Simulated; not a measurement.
Worked example: self-consistent single point of BaS₃ (P1, 8 atoms in the cell) in the unnamed code.

Method of the run: PBEsol, PAW files made with PBE (plane waves; the unnamed code).

The change in words: atoms moved at random. Reference geometry:
```yaml
crystal:
  lattice:
    - [7.09656, 0.00000, 0.00000]
    - [0.00000, 7.09656, 0.00000]
    - [0.00000, 0.00000, 4.30370]
  atoms:
    - { symbol: Ba, position: [0.50000, 0.50000, 0.00000] }
    - { symbol: Ba, position: [0.00000, 0.00000, 0.00000] }
    - { symbol: S, position: [0.67788, 0.82212, 0.47519] }
    - { symbol: S, position: [0.82212, 0.32212, 0.52481] }
    - { symbol: S, position: [0.32212, 0.17788, 0.47519] }
    - { symbol: S, position: [0.17788, 0.67788, 0.52481] }
    - { symbol: S, position: [0.50000, 0.00000, 0.21151] }
    - { symbol: S, position: [0.00000, 0.50000, 0.78849] }
```

Reference input (self-consistent single point, DFT, PBEsol, plane waves, PAW files made with PBE): basis.ecutwfc = 420 eV; kpoints.mp_grid.grid = 3 3 5; hamiltonian.xc = pbesol; hamiltonian.pseudopotentials = {kind: paw} (an earlier, softer set of the program's PAW files); scf.occupations.method = fixed. This run's input differs from it in these lines:

Unnamed-code input:
```diff
@@ -6,10 +6,10 @@
   atoms:
-    - { symbol: Ba, position_ang: [3.548281, 3.548281, 0.000000] }
-    - { symbol: Ba, position_ang: [0.000000, 0.000000, 0.000000] }
-    - { symbol: S, position_ang: [4.810617, 5.834225, 2.045077] }
-    - { symbol: S, position_ang: [5.834225, 2.285944, 2.258626] }
-    - { symbol: S, position_ang: [2.285944, 1.262336, 2.045077] }
-    - { symbol: S, position_ang: [1.262336, 4.810617, 2.258626] }
-    - { symbol: S, position_ang: [3.548281, 0.000000, 0.910276] }
-    - { symbol: S, position_ang: [0.000000, 3.548281, 3.393427] }
+    - { symbol: Ba, position_ang: [3.507064, 3.544427, -0.010105] }
+    - { symbol: Ba, position_ang: [-0.003648, -0.023951, 0.044449] }
+    - { symbol: S, position_ang: [4.807785, 5.798160, 2.050349] }
+    - { symbol: S, position_ang: [5.898449, 2.315572, 2.188992] }
+    - { symbol: S, position_ang: [2.295212, 1.250861, 2.043730] }
+    - { symbol: S, position_ang: [1.247391, 4.799922, 2.266700] }
+    - { symbol: S, position_ang: [3.557889, 0.012745, 0.933482] }
+    - { symbol: S, position_ang: [-0.020459, 3.591946, 3.393513] }
 basis:
```

Output (repeated stretches shortened):

```
SCF iter   1: F=—  HF=-17048.033911 eV  |F-HF|=—  |Δ(HF+E_count)|=         —  Δρ=4.67e-2  dr2=1.39e1  ethr=3.10e-3  ⟨swp⟩=6.0  Hψ=3708  notcnv=0  defer=119
all-band conjugate gradients solve this SCF's bands
preconditioner: auto → Resta (q_TF=auto, 2.177 Å⁻¹)
SCF iter   2: F=—  HF=-17044.371834 eV  |F-HF|=—  |Δ(HF+E_count)|=    3.66e0  Δρ=2.10e-2  dr2=1.80e0  ethr=3.10e-3  ⟨swp⟩=3.9  Hψ=2042  notcnv=0  defer=135
   [... lines left out ...]
SCF iter   6: F=—  HF=-17043.714219 eV  |F-HF|=—  |Δ(HF+E_count)|=   2.63e-4  Δρ=1.17e-4  dr2=4.09e-5  ethr=1.89e-6  ⟨swp⟩=2.0  Hψ=1159  notcnv=0  defer=138
SCF iter   7: F=—  HF=-17043.714273 eV  |F-HF|=—  |Δ(HF+E_count)|=   5.40e-5  Δρ=3.74e-5  dr2=4.66e-6  ethr=7.30e-8  ⟨swp⟩=2.0  Hψ=1383  notcnv=0  defer=135
SCF iter   8: F=—  HF=-17043.714275 eV  |F-HF|=—  |Δ(HF+E_count)|=   2.73e-6  Δρ=1.89e-5  dr2=1.65e-6  ethr=8.33e-9  ⟨swp⟩=2.0  Hψ=1130  notcnv=0  defer=135
SCF iter   9: F=-17043.714275 eV  HF=-17043.714275 eV  |F-HF|=1.76e-8  |Δ(HF+E_count)|=   1.69e-7  Δρ=3.93e-6  dr2=4.43e-8  ethr=1.79e-10  ⟨swp⟩=16.6  Hψ=6490  notcnv=0
SCF 1 converged in 9 iterations: F = -17043.714275 eV  dr2 = 4.43e-8
Free energy (F): -17043.714275 eV
Internal energy: -17043.714275 eV  (E = F + TS)
E sigma→0 (E₀):  -17043.714275 eV
Fermi energy:    6.067859 eV
--- Forces (eV/Å), atoms counted from 1 ---
  atom   1  Ba     0.09037861     0.00576363    -0.00818453
  atom   2  Ba    -0.02271314     0.05213573    -0.05726564
  atom   3  S     -0.18697942     0.24285530    -0.21984596
  atom   4  S     -0.07390450     0.03416153     0.40342366
  atom   5  S     -0.01471312     0.00746808    -0.05919947
  atom   6  S      0.13801947     0.17037759     0.08211716
  atom   7  S      0.17146149    -0.23693656     0.19418261
  atom   8  S     -0.10154616    -0.27581730    -0.33523930
--- Stress (GPa, compression-positive) ---
       -4.155167       0.231447      -0.384640
        0.231447      -4.152837      -0.079547
       -0.384641      -0.079547      -4.431959
  P = ⅓ Tr σ = -4.2467 GPa (-42.467 kbar)
  The stress holds the Pulay correction. Without it, at fixed plane waves, as pw.x and ABINIT print it: P = -4.2683 GPa
```

The run converged in 9 iterations. Against the reference run the free energy rises by 3.2 meV/atom, the pressure goes from -4.54 to -4.25 GPa, the largest force goes from 0.374 to 0.446 eV/Å and the gap on the mesh goes from 1.319 to 1.278 eV.

The starting cell comes from a database of computed structures (which also holds hypothetical and non-ambient phases and stackings), without a prior relaxation at this level. Its lattice was rescaled by a random factor within 2.5 % of one. For this run, on top of that: atoms moved at random. With a pressure of about -4 GPa the cell is away from its equilibrium volume at this level. The unnamed code's pressure includes its estimate of the finite-basis (Pulay) stress.
